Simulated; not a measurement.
## Point defect C vacancy + C vacancy + Pb interstitial in diamond

Level of theory: PBE, PAW (plane waves to 420 eV). Cell: 64 sites, 2×2×2; final energies on a 2×2×2 shifted mesh. Sites at the start: the C site; C 1.55 Å away; midway between the emptied sites. Charged cells carry a point-charge image correction with potential alignment at far atoms. Dielectric constants: PBE linear response of the host. Host gap at this level: 4.13 eV. These values are not converged in cell size to better than tenths of an eV. PBE underestimates the host's gap, which shifts levels and can delocalise carriers. Spin–orbit coupling is left out, which matters for these heavy elements. Each state is the lowest found from its start.

Formation energies E_f are given with the Fermi level at the valence-band maximum. Chemical conditions: host crystal and elements as references (Δμ(C) = 0.14 eV, Δμ(Pb) = 0.00 eV; Pb taken from its element, since no compound that bounds it was computed at this level; only phases computed here count, gases as isolated molecules at 0 K). Reference phases: C: graphite, Pb: fcc Pb.

| charge | moment (μB) | largest move off a lattice site (Å) | image correction with alignment (eV) | E_f, host crystal and elements as references (eV) | above the lowest spin state (eV) |
|---|---|---|---|---|---|
| +1† | fractional | 0.21 | 0.93 | – | 0.00 |
| 0† | fractional | 0.21 | 0.00 | 13.46 | 0.00 |
| 0† | not spin-polarised | 0.21 | 0.00 | 13.47 | 0.01 |
| −1† | fractional | 0.21 | -0.22 | – | 0.00 |
| −2† | 0.0 | 0.21 | 0.30 | – | 0.00 |
| −2† | not spin-polarised | 0.21 | 0.30 | – | 0.00 |

† Not settled in this cell, so no level is given: charge +1: fractional moment, a level filled in part; charge 0: fractional moment, a level filled in part; charge −1: fractional moment, a level filled in part, a large or scattered potential alignment; charge −2: a large or scattered potential alignment.

Starting moments that weren't kept: charge +1 began with 1 μB and ended with 0.5; charge 0 began with 2 μB and ended with 0.5; charge −1 began with 1 μB and ended with 0.5; charge −2 began with 2 μB and ended with 0.0. The fractional moments are artefacts of partly filled defect levels in this small cell: the isolated neutral centre is a spin triplet (2 μB), which these runs did not hold. The 0.01 eV between the neutral rows is therefore not its spin splitting, and 13.46 eV is only a rough formation energy.

Flagged in the runs: a doubtful potential alignment.

All states together cost roughly 30 core-minutes.
